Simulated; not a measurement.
The parent structure is Au in the fcc (Cu type) structure (space group Fm-3m, No. 225; a = 4.0830 Å; relaxed with 0.1 eV smearing). Axes: x, y, z lie along the cube axes.

The values are results of PBEsol, scalar-relativistic without spin-orbit coupling, not measurements.

A first run, uniaxial strain ε_yy = −2.44 %, gives secant values C11 ≈ 210 GPa and C12 ≈ 180 GPa from its stress. A second run applies biaxial strain −1.80 %, plane normal [001].

What does linear elasticity predict for −ε⊥/ε∥ in the second run, and what does the run give?

Linear elasticity: 2 C12/C11 = 1.71. The run gives 1.69; any difference comes from nonlinear terms at these strains and numerical noise.

Each relaxation kept the symmetry of its starting cell; stability was not tested.
